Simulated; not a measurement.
BN under a change: pressure 22.5 GPa

Consider BN in the zinc blende structure (space group F-43m, No. 216; a = 3.606 Å).

The change: a hydrostatic pressure of 22.5 GPa.

The values are results of an electronic-structure code, PBEsol, PAW, cutoff 420 eV, no spin-orbit coupling, not measurements. Settings: 16×16×16 k-points, 0.05 eV Fermi–Dirac smearing.

| quantity | base | changed | shift |
|---|---|---|---|
| volume per atom | 5.86 Å³ | 5.56 Å³ | -0.30 Å³ |
| lattice parameter a | 3.606 Å | 3.543 Å | -0.063 Å |
| shortest interatomic distance | 1.561 Å | 1.534 Å | -0.027 Å |
| enthalpy H = E + PV relative to the base's energy | – | +0.80 eV/atom | – |
| band gap (indirect, Γ to X) | 4.30 eV | 4.35 eV | +0.05 eV |

Final structure:

```xyz
2
Lattice="0.0000 1.7713 1.7713 1.7713 0.0000 1.7713 1.7713 1.7713 0.0000" Properties=species:S:1:pos:R:3 pbc="T T T"
B      0.0000     0.0000     0.0000
N      0.8856     0.8856     0.8856
```

Load acts through the strain it causes; cell and atoms are relaxed under it. Whether these cells are dynamically stable was not tested. Competing high-pressure phases were not computed.
